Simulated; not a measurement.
Base system: GaAs in the zinc blende structure (space group F-43m, No. 216; a = 5.659 Å).

Levels (PAW): PBEsol (420 eV, scalar-relativistic without spin-orbit coupling); r2SCAN (500 eV, no SOC); HSE06 (420 eV, no spin-orbit coupling).

One geometry, relaxed with PBEsol, under each level:

Notes on the quantities. hole mass: degenerate bands, along [100].

| level | band gap | lowest conduction level above the VBM at special points | electron mass | hole mass | pressure |
|---|---|---|---|---|---|
| PBEsol | 0.42 eV | Γ 0.42 eV; L 0.92 eV; X 1.36 eV; U 1.88 eV | 0.025 mₑ (at Γ) | 0.025, 0.34, 0.34 mₑ (at Γ) | 0.00 GPa |
| r2SCAN | 0.99 eV | Γ 0.99 eV; L 1.37 eV; X 1.77 eV; U 2.28 eV | 0.052 mₑ (at Γ) | 0.052, 0.34, 0.34 mₑ (at Γ) | 0.30 GPa |
| HSE06 | [?] | [?] | – | – | – |

### Question
Give the withheld HSE06 results.

### Answer

- HSE06, band gap: 1.40 eV
- HSE06, lowest conduction level above the VBM at special points: Γ 1.40 eV; L 1.75 eV; X 2.06 eV

Single points use the geometry relaxed with PBEsol. Their cutoffs differ, which shifts pressures a little. Masses are band curvatures over ±0.01 Å⁻¹ around the edge. No phonon test of stability was made.
